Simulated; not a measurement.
Zinc-blende ZnO (metastable phase) was calculated with RPBE (plane waves, PAW).

Run with plane-wave cutoff 520 eV, 12×12×12 k mesh, Fermi–Dirac smearing 0.01 eV, scalar-relativistic PAW data made under PBE.

Pressure at four volumes; x = ln(V/12.744 Å³). One pressure is withheld.

```csv
V (Å³/atom),x,P (GPa)
11.979,-0.0619,8.26
12.744,0.0000,0.00
13.254,0.0392,-4.18
13.509,0.0583,?
```

Question: Pass a parabola P(x) through the three rows shown, estimate the bulk modulus and its pressure derivative near zero pressure, and predict the withheld pressure.

Answer: Slopes between the rows: (0.00 − (8.26))/(0.0000 − (-0.0619)) = -133.44 and (-4.18 − (0.00))/(0.0392 − (0.0000)) = -106.63 GPa. Their difference over the span 0.1011 is c = 26.81/0.1011 = 265.2 GPa, so P(x) = 8.26 + (-133.44)(x − (-0.0619)) + 265.2 (x − (-0.0619))(x − (0.0000)). At the middle row B = −dP/dx = −[-133.44 + 265.2 × 0.0619] = 117.0 GPa, and B′ = dB/dP = 2c/B = 4.5. At x = 0.0583 the parabola gives -5.92 GPa; the run gives -5.95 GPa. The Birch–Murnaghan fit to the energies at all volumes has B0 = 116 GPa and B′ = 4.5.

Note: the relaxation could not lower the start's symmetry, so the cell can be a saddle point above a distorted one.
